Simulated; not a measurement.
Step 3 of a relaxation of a melt-quenched model of amorphous IGZO (In10Ga10Zn5O35). It is a model cell: composition and starting density were chosen by hand, and all elements were melted together.

```
CELL_PARAMETERS angstrom
      9.21861     0.00000     0.00000
      0.00000     9.21861     0.00000
      0.00000     0.00000     9.21861
ATOMIC_POSITIONS crystal
  In 0.26222 0.67909 0.49488
  In 0.91526 0.81526 0.45640
  In 0.17998 0.06522 0.62488
  In 0.83380 0.96922 0.07245
  In 0.98878 0.42000 0.57400
  In 0.80413 0.03052 0.71431
  In 0.64660 0.19737 0.36827
  In 0.65729 0.55871 0.41148
  In 0.04503 0.67405 0.82917
  In 0.93687 0.30113 0.91092
  Ga 0.18490 0.02269 0.95752
  Ga 0.51948 0.90069 0.48879
  Ga 0.30177 0.42812 0.80502
  Ga 0.52862 0.39033 0.04301
  Ga 0.17825 0.46906 0.15378
  Ga 0.65690 0.35635 0.67142
  Ga 0.48559 0.02606 0.12992
  Ga 0.16122 0.80390 0.17205
  Ga 0.96991 0.23725 0.31029
  Ga 0.71366 0.65025 0.82545
  Zn 0.47260 0.14932 0.78314
  Zn 0.38033 0.77755 0.83202
  Zn 0.51568 0.71760 0.16460
  Zn 0.32232 0.33833 0.47443
  Zn 0.83685 0.57922 0.13029
  O  0.55245 0.22229 0.15355
  O  0.71963 0.55098 0.64578
  O  0.70707 0.86351 0.56445
  O  0.52781 0.35480 0.84002
  O  0.81137 0.50263 0.94340
  O  0.02966 0.64546 0.59180
  O  0.23622 0.49423 0.34414
  O  0.63775 0.89715 0.13648
  O  0.35113 0.84399 0.13064
  O  0.77140 0.12220 0.92117
  O  0.08314 0.63774 0.08264
  O  0.32242 0.42507 0.01571
  O  0.33365 0.59100 0.69435
  O  0.97872 0.98918 0.58088
  O  0.82764 0.36982 0.39493
  O  0.82308 0.67611 0.30582
  O  0.37972 0.06988 0.95728
  O  0.61518 0.14077 0.63023
  O  0.85036 0.28699 0.69517
  O  0.13221 0.81617 0.37001
  O  0.54198 0.69089 0.91033
  O  0.30665 0.25338 0.67691
  O  0.10980 0.25058 0.46056
  O  0.06933 0.12374 0.83399
  O  0.85234 0.80178 0.86639
  O  0.83743 0.08805 0.28546
  O  0.35297 0.90179 0.61647
  O  0.47497 0.04648 0.35880
  O  0.02537 0.33001 0.13650
  O  0.60325 0.52418 0.17426
  O  0.48390 0.71684 0.39871
  O  0.06248 0.97810 0.11390
  O  0.08932 0.44753 0.80659
  O  0.18868 0.84230 0.85897
  O  0.53666 0.37329 0.48394
```

All values below come from PBE, scalar-relativistic without spin-orbit coupling (plane waves to 420 eV, PAW). Sampling: the zone centre alone; Fermi-Dirac width 0.02 eV; no spin polarisation.

Task: What forces act on the atoms?

Result: 
| atom | Fx | Fy | Fz |
|---|---|---|---|
| In1 | 0.33 | 0.19 | 0.12 |
| In2 | -0.02 | -0.18 | 0.10 |
| In3 | -0.14 | -0.01 | 0.11 |
| In4 | 0.22 | 0.07 | 0.12 |
| In5 | -0.49 | 0.32 | 0.18 |
| In6 | -0.08 | -0.17 | -0.07 |
| In7 | -0.05 | 0.14 | -0.03 |
| In8 | -0.37 | 0.13 | 0.15 |
| In9 | -0.28 | 0.09 | 0.25 |
| In10 | -0.24 | -0.18 | 0.28 |
| Ga11 | -0.26 | -0.42 | -0.18 |
| Ga12 | 0.14 | -0.18 | 0.29 |
| Ga13 | 0.05 | -0.64 | 0.07 |
| Ga14 | -0.21 | -0.22 | 0.42 |
| Ga15 | -0.05 | -0.13 | -0.23 |
| Ga16 | -0.48 | -0.54 | 0.01 |
| Ga17 | -0.60 | 0.03 | 0.86 |
| Ga18 | 0.02 | 0.43 | 0.50 |
| Ga19 | -0.36 | -0.01 | -0.26 |
| Ga20 | -0.13 | 0.16 | 0.03 |
| Zn21 | -0.32 | -0.49 | 0.29 |
| Zn22 | 0.20 | -0.24 | -0.67 |
| Zn23 | 0.15 | 0.00 | -0.59 |
| Zn24 | 0.14 | 0.21 | -0.26 |
| Zn25 | 0.05 | -0.18 | -0.07 |
| O26 | 0.10 | 0.19 | -0.21 |
| O27 | -0.03 | 0.13 | -0.07 |
| O28 | -0.04 | 0.08 | 0.03 |
| O29 | 0.19 | 0.48 | -0.22 |
| O30 | 0.12 | 0.09 | -0.07 |
| O31 | -0.06 | 0.01 | -0.16 |
| O32 | 0.30 | -0.17 | 0.26 |
| O33 | -0.06 | -0.34 | 0.02 |
| O34 | -0.02 | 0.12 | 0.02 |
| O35 | 0.29 | 0.11 | 0.31 |
| O36 | -0.09 | 0.02 | 0.05 |
| O37 | -0.06 | 0.10 | -0.05 |
| O38 | -0.04 | 0.14 | -0.02 |
| O39 | -0.07 | -0.12 | -0.12 |
| O40 | 0.35 | -0.17 | 0.07 |
| O41 | 0.13 | 0.33 | 0.20 |
| O42 | 0.17 | 0.34 | -0.44 |
| O43 | 0.04 | 0.11 | 0.16 |
| O44 | -0.01 | 0.08 | -0.15 |
| O45 | -0.01 | 0.10 | -0.32 |
| O46 | 0.03 | 0.05 | 0.24 |
| O47 | 0.14 | 0.34 | -0.04 |
| O48 | 0.16 | -0.31 | -0.10 |
| O49 | 0.35 | 0.18 | -0.14 |
| O50 | -0.02 | -0.02 | -0.14 |
| O51 | 0.26 | -0.07 | 0.02 |
| O52 | 0.09 | 0.07 | -0.09 |
| O53 | -0.07 | 0.08 | -0.50 |
| O54 | 0.20 | 0.00 | -0.01 |
| O55 | 0.03 | 0.21 | -0.01 |
| O56 | -0.21 | -0.12 | 0.25 |
| O57 | 0.11 | -0.38 | -0.03 |
| O58 | 0.38 | -0.02 | -0.09 |
| O59 | 0.08 | 0.10 | -0.15 |
| O60 | 0.04 | 0.12 | 0.06 |
(forces in eV/Å)
